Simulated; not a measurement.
A structure of fcc Al (1 1 1) on alpha quartz (1 0 0) (film strained to the substrate, started from cuts of the bulks and a machine-learned relaxation; slabs Si7O16 and Al16, which can lie off the formulas) off equilibrium:

```yaml
crystal:
  lattice:
    - [5.50951, 0.00000, -0.05771]
    - [0.00000, 5.02113, 0.00395]
    - [-0.69021, -1.23735, 22.38191]
  atoms:
    - { symbol: Si, position: [0.32727, 0.89179, 0.09721] }
    - { symbol: O, position: [0.19886, 0.08792, 0.14695] }
    - { symbol: O, position: [0.45636, 0.07737, 0.05031] }
    - { symbol: O, position: [0.12484, 0.69946, 0.06181] }
    - { symbol: O, position: [0.53697, 0.71216, 0.12916] }
    - { symbol: Si, position: [0.35453, 0.44218, 0.29275] }
    - { symbol: Si, position: [0.00811, 0.13335, 0.19963] }
    - { symbol: Si, position: [0.67364, 0.63273, 0.19100] }
    - { symbol: O, position: [0.22606, 0.65017, 0.33953] }
    - { symbol: O, position: [0.87828, 0.85384, 0.21301] }
    - { symbol: O, position: [0.47756, 0.61512, 0.24288] }
    - { symbol: O, position: [0.15025, 0.24127, 0.26118] }
    - { symbol: O, position: [0.80390, 0.34613, 0.17857] }
    - { symbol: O, position: [0.56274, 0.26994, 0.32672] }
    - { symbol: Si, position: [0.37637, 0.01049, 0.48945] }
    - { symbol: Si, position: [0.04229, 0.69172, 0.39417] }
    - { symbol: Si, position: [0.70547, 0.19220, 0.38823] }
    - { symbol: O, position: [0.21725, 0.21373, 0.53083] }
    - { symbol: O, position: [0.91487, 0.41108, 0.40760] }
    - { symbol: O, position: [0.51688, 0.18309, 0.44170] }
    - { symbol: O, position: [0.19437, 0.79363, 0.45424] }
    - { symbol: O, position: [0.83200, 0.90328, 0.37605] }
    - { symbol: O, position: [0.57202, 0.85302, 0.53090] }
    - { symbol: Al, position: [0.61260, 0.43903, 0.64804] }
    - { symbol: Al, position: [0.10142, 0.69853, 0.64643] }
    - { symbol: Al, position: [0.09455, 0.20303, 0.60207] }
    - { symbol: Al, position: [0.67982, 0.92322, 0.60588] }
    - { symbol: Al, position: [0.56770, 0.17832, 0.74943] }
    - { symbol: Al, position: [0.06755, 0.18539, 0.73378] }
    - { symbol: Al, position: [0.34246, 0.67993, 0.75075] }
    - { symbol: Al, position: [0.83300, 0.69836, 0.74782] }
    - { symbol: Al, position: [0.59242, 0.89882, 0.85370] }
    - { symbol: Al, position: [0.09718, 0.89063, 0.85077] }
    - { symbol: Al, position: [0.33264, 0.38591, 0.85350] }
    - { symbol: Al, position: [0.84262, 0.39162, 0.84701] }
    - { symbol: Al, position: [0.61676, 0.59728, 0.94982] }
    - { symbol: Al, position: [0.08533, 0.58087, 0.98612] }
    - { symbol: Al, position: [0.38871, 0.14155, 0.97417] }
    - { symbol: Al, position: [0.88562, 0.09176, 0.95238] }
```

The numbers are results of PBE (plane waves to 420 eV, PAW), not measurements. Scalar-relativistic, without spin–orbit coupling; the runs are not spin-polarised. Its k-point mesh 6×6×1, Fermi–Dirac width 0.05 eV.

Task: What forces act on the atoms (eV/Å, in the order given), and what is the pressure?

Result: 
```csv
atom,Fx,Fy,Fz
Si1,0.045,0.046,0.596
O2,0.135,-0.066,-0.176
O3,-0.024,0.299,-1.160
O4,-0.186,-0.443,-0.983
O5,-0.166,0.095,-0.202
Si6,-0.001,0.048,0.029
Si7,-0.046,-0.033,0.212
Si8,0.058,-0.065,0.166
O9,-0.030,0.042,0.051
O10,-0.034,-0.024,-0.013
O11,0.044,0.055,-0.088
O12,-0.004,-0.033,-0.025
O13,-0.008,-0.030,-0.041
O14,-0.037,-0.037,-0.010
Si15,0.011,-0.071,-0.687
Si16,-0.073,-0.051,-0.129
Si17,0.056,-0.032,-0.167
O18,-0.595,0.044,1.146
O19,0.011,-0.033,0.036
O20,-0.158,-0.037,0.160
O21,0.133,0.091,0.188
O22,0.001,-0.013,-0.021
O23,0.475,0.115,1.109
Al24,-0.123,0.009,0.057
Al25,0.182,0.116,0.099
Al26,0.656,0.132,-0.869
Al27,-0.814,-0.215,-0.966
Al28,-0.017,-0.020,-0.146
Al29,0.149,-0.027,0.112
Al30,0.024,0.021,0.019
Al31,-0.005,0.097,0.002
Al32,-0.122,0.058,0.137
Al33,0.172,-0.024,0.139
Al34,0.069,-0.001,-0.013
Al35,-0.009,-0.037,0.102
Al36,-0.186,0.016,0.028
Al37,0.367,0.626,0.823
Al38,0.090,-0.570,0.650
Al39,-0.037,-0.048,-0.166
```

Pressure: -0.09 GPa.
